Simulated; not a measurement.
**One system, several functionals: KCl (rock salt), {111} plane, cut in the gap of 1.84 Å between Cl and K layers, slip along 1/2<110>**

Plane waves (420 eV; r2SCAN 500 eV), PAW. Every level runs on PBE's geometry and lattice, references too; where a level's own lattice differs, its energies carry a bias. One fault in a tilted cell, atoms relaxed along the normal alone, height held. The relaxation kept the symmetry of its start, so a lower minimum of less symmetry isn't excluded. Γ-centred 7×7×1 mesh, Fermi-Dirac smearing of 0.05 eV. No spin-orbit coupling.

| level | highest fault energy of the shifts 1/6, 1/3, 1/2 and 2/3 (J/m²) | pressure of the bulk reference at PBE's lattice (GPa) | cost of a single point against PBEsol's (rough) |
|---|---|---|---|
| LDA | 0.24 | ___ | 1.0 |
| PBEsol | ___ | ___ | 1 |
| PBE | 0.34 | 0.0 | like PBEsol |
| r2SCAN | 0.35 | -0.7 | 2 |

Question: Some entries are withheld; supply them.

Answer: 
- LDA, pressure of the bulk reference at PBE's lattice (GPa): -2.5
- PBEsol, highest fault energy of the shifts 1/6, 1/3, 1/2 and 2/3 (J/m²): 0.28
- PBEsol, pressure of the bulk reference at PBE's lattice (GPa): -1.0
